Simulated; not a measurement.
The parent structure is YN in the rock salt structure (space group Fm-3m, No. 225; a = 4.856 Å).

Now apply this change: full substitution Y → Na, then cell and atoms are relaxed.

Levels (PAW): PBEsol (420 eV, spin-orbit coupling left out); r2SCAN (500 eV, scalar-relativistic without spin-orbit coupling).

The geometry is relaxed with PBEsol.

| Item | Result |
|---|---|
| PBEsol pressure | 0.0 GPa |
| PBEsol largest site moment | 1.7 μB |
| PBEsol magnetic state | ferromagnetic |

How does going to r2SCAN change the pressure, largest site moment and magnetic state?

The pressure stays 0.0 GPa; the largest site moment goes up by 0.1 μB (1.7 μB → 1.8 μB); the magnetic state remains ferromagnetic.

The magnetic state is the one reached from the starting moments; lower states were not searched for. The other levels were not relaxed again; they use the same geometry. A substituted structure can be a hypothetical phase: it was relaxed in the symmetry of its start and not tested for stability.
